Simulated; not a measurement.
Terminations of the (111) surface of fcc Rh, measured from the surface 'clean 1x1'. Atoms come from or go to: Au: fcc Au, Co: hcp Co, ferromagnetic, In: tetragonal indium, Ir: fcc Ir, Mg: hcp Mg, Mn: fcc-type Mn, layered antiferromagnet, Rh: fcc Rh, Ru: hcp Ru, Sn: beta tin, W: bcc W. ΔE is the energy of forming the row's surface from that one (negative: more stable at these reservoirs); the vacuum level's shift is aligned on the shared bottom. No zero-point or thermal terms. These are constructed structures in small cells; real faces may alloy, dewet or reconstruct in larger ones, and not all known structures of the face are among them. Slabs of about 11 Å, Fermi-Dirac smearing of 0.1 eV. Bottom of the slabs: a bare face, its two planes held. Relaxed from the named starts with such symmetry as they have, on meshes of like density; energies extrapolated to zero smearing; spin only where a row says so; no spin-orbit coupling, no U. Brackets mark spin-polarised runs, whose order is one that fits the cell. A dash marks a value that is undefined for that row (no clear gap, or no work function of a gapped slab) or was not read reliably on its mesh.

Level of theory: PBE (plane waves to 420 eV, PAW).

```
surface                                                                    atoms added per 1x1  ΔE per 1x1 (eV)  shift of the vacuum level (eV)  work function (eV)
------------------------------------------------------------------------  --------------------  ---------------  ------------------------------  ------------------
a layer of Mg in place of the second plane                                        +1 Mg, -1 Rh            -0.51                            0.05                5.20
one added row of Rh in 3                                                             +0.333 Rh                …                           -0.73                4.42
(√3x√3)R30°, one Rh site of the top plane empty                                      -0.333 Rh                …                           -0.58                4.57
a layer of W in place of the second plane                                          -1 Rh, +1 W            -0.47                           -0.63                4.48
(√3x√3)R30° surface alloy, Au on one Rh site of the top plane             +0.333 Au, -0.333 Rh                …                            0.10                5.25
a layer of Co in place of the second plane [spin, 2.7 μB a cell]                  +1 Co, -1 Rh                …                           -0.11                5.03
a pseudomorphic layer of Ru in the host's stacking                                       +1 Ru             0.32                            0.02                5.17
a pseudomorphic layer of In in the host's stacking                                       +1 In             0.17                           -1.47                3.68
a layer of Sn in place of the second plane                                        -1 Rh, +1 Sn             1.28                           -0.22                4.89
a pseudomorphic layer of Mn in the host's stacking [spin, 3.7 μB a cell]                 +1 Mn             0.21                           -0.88                4.27
a pseudomorphic layer of Mn in the other hollow [spin, 3.6 μB a cell]                    +1 Mn             0.22                           -0.85                4.31
a pseudomorphic layer of Ir in the host's stacking                                       +1 Ir             0.04                            0.34                5.49
```

Task: Fill in the missing entries.

Result: 
- one added row of Rh in 3, ΔE per 1x1 (eV): 0.29
- (√3x√3)R30°, one Rh site of the top plane empty, ΔE per 1x1 (eV): 0.39
- (√3x√3)R30° surface alloy, Au on one Rh site of the top plane, ΔE per 1x1 (eV): -0.11
- a layer of Co in place of the second plane [spin, 2.7 μB a cell], ΔE per 1x1 (eV): 0.02
